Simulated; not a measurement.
Consider this model of liquid or glassy (it is in mid-quench) Si10Al16O44. The frame is taken from the quench, at a set temperature of 1350 K (mean kinetic temperature of the ramp that ends there 1359 K), run with the CHGNet potential and a short-range wall. O atoms were pushed apart under 1.9 Å during the dynamics, to hinder bonds among them. The volume is set by the preparation, not predicted. It is a model cell: composition and starting density were chosen by hand, and all elements were melted together. The stretch lasted under a few ps.

```
CELL_PARAMETERS angstrom
     10.00024     0.00000     0.00000
      0.00000    10.00024     0.00000
      0.00000     0.00000    10.00024
ATOMIC_POSITIONS crystal
  Si 0.58472 0.92559 0.11656
  Si 0.33222 0.07663 0.57550
  Si 0.02608 0.75303 0.40654
  Si 0.54022 0.58956 0.51302
  Si 0.69286 0.73721 0.71874
  Si 0.88667 0.17044 0.38962
  Si 0.49623 0.87443 0.40967
  Si 0.19563 0.14760 0.08139
  Si 0.99155 0.50084 0.06934
  Si 0.64485 0.22364 0.00081
  Al 0.10187 0.40393 0.74974
  Al 0.23013 0.61566 0.88858
  Al 0.65892 0.34552 0.30984
  Al 0.18222 0.99923 0.38213
  Al 0.93949 0.91121 0.18303
  Al 0.93789 0.21504 0.94113
  Al 0.29056 0.37486 0.52661
  Al 0.03287 0.08141 0.66858
  Al 0.23529 0.45111 0.15236
  Al 0.43683 0.88192 0.82964
  Al 0.39050 0.38638 0.95343
  Al 0.14005 0.89537 0.94762
  Al 0.08010 0.42110 0.37223
  Al 0.00597 0.78123 0.71391
  Al 0.79646 0.90104 0.50975
  Al 0.78878 0.73203 0.02336
  O  0.09329 0.87172 0.29772
  O  0.34837 0.93772 0.46488
  O  0.29538 0.45098 0.82059
  O  0.84078 0.81786 0.65917
  O  0.63374 0.91662 0.45704
  O  0.66413 0.60203 0.62033
  O  0.73065 0.84732 0.14030
  O  0.66910 0.33786 0.13259
  O  0.52132 0.27849 0.91430
  O  0.04297 0.91816 0.80100
  O  0.74486 0.69997 0.85393
  O  0.89193 0.06207 0.54975
  O  0.05351 0.40529 0.17655
  O  0.25209 0.01772 0.00176
  O  0.02245 0.59170 0.37094
  O  0.48751 0.87103 0.99908
  O  0.57778 0.85364 0.71223
  O  0.92589 0.05627 0.28774
  O  0.45657 0.71665 0.42819
  O  0.27442 0.42839 0.33876
  O  0.86192 0.57969 0.07514
  O  0.23678 0.11405 0.23892
  O  0.07285 0.60071 0.76346
  O  0.15708 0.06778 0.54740
  O  0.98818 0.39364 0.93341
  O  0.77844 0.16794 0.92020
  O  0.37815 0.52042 0.06870
  O  0.95363 0.84386 0.02678
  O  0.41647 0.50767 0.59840
  O  0.87146 0.79675 0.39028
  O  0.37791 0.01480 0.71658
  O  0.04405 0.22075 0.77169
  O  0.04275 0.14091 0.07084
  O  0.59138 0.48422 0.39352
  O  0.60144 0.08988 0.08746
  O  0.99035 0.28413 0.40826
  O  0.25593 0.31012 0.05341
  O  0.27617 0.78240 0.89134
  O  0.72768 0.21509 0.38863
  O  0.08858 0.78409 0.54612
  O  0.49372 0.90938 0.25913
  O  0.36398 0.22290 0.53473
  O  0.13319 0.40932 0.57171
  O  0.12263 0.60176 0.05819
```

Method: PBE, scalar-relativistic without spin-orbit coupling (plane waves to 420 eV, PAW). Sampling: the zone centre alone; Fermi-Dirac width 0.1 eV; no spin polarisation.

### Question
What static pressure (without the ions' kinetic part) does the frame have on this sampling and cutoff?

### Answer
-2.50 GPa

### Question
Which atoms bear the largest forces, and how large is the r.m.s. force component?

### Answer
Al17 (6.54 eV/Å along [0.67, 0.70, -0.25]), O37 (6.26 eV/Å along [0.23, -0.18, 0.96]), Al24 (5.81 eV/Å along [0.21, -0.85, -0.49]), O59 (5.78 eV/Å along [-0.91, 0.02, -0.42]), Si8 (5.61 eV/Å along [0.79, 0.12, 0.60]), Si4 (5.53 eV/Å along [-0.76, -0.62, -0.23]), O67 (4.86 eV/Å along [0.14, 0.19, -0.97]), O63 (4.76 eV/Å along [-0.01, -0.97, -0.25]). The r.m.s. component is 1.77 eV/Å.
